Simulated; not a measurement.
Consider BN in the zinc blende structure (space group F-43m, No. 216).

```
BN
1.0
    0.00000     1.81234     1.81234
    1.81234     0.00000     1.81234
    1.81234     1.81234     0.00000
B N
1 1
Direct
  0.00000   0.00000   0.00000
  0.25000   0.25000   0.25000
```

Cartesian axes are those of the cell as printed.

Calculations: unnamed code, PBE, PAW, cutoff 420 eV, spin-orbit coupling left out.

Modification: uniaxial strain ε_zz = −2.50 %, all other strain components held at zero; the atoms relax in the strained cell.

Question: Predict the stress tensor and what it implies for the stiffness.

Answer: Stress of the strained cell less that of the base (GPa, compression positive):
```
   4.75    0.00    0.00
   0.00    4.75    0.00
   0.00    0.00   20.01
```

Then −Δσ_ii/ε with ε = -0.0250 gives secant stiffness values (nonlinear terms included at this strain): C33 ≈ 800 GPa, C13 ≈ 190 GPa and C23 ≈ 190 GPa.

As a check, the harmonic strain energy −½ V₀ Δσ:ε is 9.3 meV/atom; the computed energy rise is 9.2 meV/atom.

Stability against distortions was not tested.
